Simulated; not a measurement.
Terminations of the (100) surface of silicon, measured from the surface '1 pair of surface atoms bonded, H on every dangling bond'. Atoms come from or go to: B: alpha boron, Cl: ½ Cl2(g), Ge: germanium, H: ½ H2(g), N: ½ N2(g), Si: silicon. ΔE is the energy of forming the row's surface from that one (negative: more stable at these reservoirs); the vacuum level's shift is aligned on the shared bottom. No zero-point or thermal terms. These are constructed structures in small cells; real faces may alloy, dewet or reconstruct in larger ones, and not all known structures of the face are among them. Slabs of ten atomic layers, Fermi-Dirac smearing of 0.025 eV. Bottom of the slabs: built like the top, H on every dangling bond, free. Relaxed from the named starts with such symmetry as they have, on meshes of like density; energies extrapolated to zero smearing; spin only where a row says so; no spin-orbit coupling, no U. Brackets mark spin-polarised runs, whose order is one that fits the cell. Where a second, spin-polarised start was run, the lower counts. A dash marks a value that is undefined for that row (no clear gap, or no work function of a gapped slab) or was not read reliably on its mesh.

All values below come from PBE (plane waves to 420 eV, PAW).

| surface | atoms added per 1x1 | ΔE per 1x1 (eV) | shift of the vacuum level (eV) | work function (eV) |
|---|---|---|---|---|
| 1 pair of surface atoms bonded, NH2 on every dangling bond | +1 H, +1 N | -1.03 | -0.94 | – |
| 1 pair of surface atoms bonded, Ge on all atoms bonded under the surface atoms, Cl on every dangling bond | +1 Cl, +1 Ge, -1 H, -1 Si | -1.50 | 0.99 | – |
| 1 pair of surface atoms bonded, Ge on all atoms bonded under the surface atoms, no caps | +1 Ge, -1 H, -1 Si | 1.00 | 0.40 | – |
| 1 pair of surface atoms bonded, Ge on all surface atoms, H on every dangling bond | +1 Ge, -1 Si | 0.14 | -0.04 | – |
| 1 pair of surface atoms bonded, Ge on one of 2 surface atoms, H on every dangling bond | +0.5 Ge, -0.5 Si | (withheld) | -0.02 | – |
| unpaired: 0 pairs of surface atoms bonded, no caps (1 Si–Si bond formed; this dimer stayed flat and metallic, and the buckled dimer of clean Si(100) lies lower) | -1 H | 1.05 | 0.09 | 4.54 |
| 1 pair of surface atoms bonded, Ge on all surface atoms, no caps | +1 Ge, -1 H, -1 Si | (withheld) | 0.16 | – |
| 1 pair of surface atoms bonded, Ge on all surface atoms, Cl on every dangling bond | +1 Cl, +1 Ge, -1 H, -1 Si | -1.19 | 1.61 | – |
| 1 pair of surface atoms bonded, Cl on a paired Si at depth 0.0 Å, H on the other 1 dangling bonds | +0.5 Cl, -0.5 H | (withheld) | 0.69 | – |
| 1 pair of surface atoms bonded, Ge on one of 2 atoms under the surface, H on every dangling bond | +0.5 Ge, -0.5 Si | (withheld) | -0.02 | – |
| 1 pair of surface atoms bonded, Ge on the surface atoms and those under them, no caps | +2 Ge, -1 H, -2 Si | 0.72 | 0.06 | 4.32 |
| 1 pair of surface atoms bonded, B on one of 2 surface atoms (three bonds, no cap there), Cl on every dangling bond elsewhere | +0.5 B, +0.5 Cl, -1 H, -0.5 Si | 0.10 | 0.83 | – |

**Question.** Complete the blanks.

**Answer.** 
- 1 pair of surface atoms bonded, Ge on one of 2 surface atoms, H on every dangling bond, ΔE per 1x1 (eV): 0.07
- 1 pair of surface atoms bonded, Ge on all surface atoms, no caps, ΔE per 1x1 (eV): 0.75
- 1 pair of surface atoms bonded, Cl on a paired Si at depth 0.0 Å, H on the other 1 dangling bonds, ΔE per 1x1 (eV): -0.78
- 1 pair of surface atoms bonded, Ge on one of 2 atoms under the surface, H on every dangling bond, ΔE per 1x1 (eV): 0.02
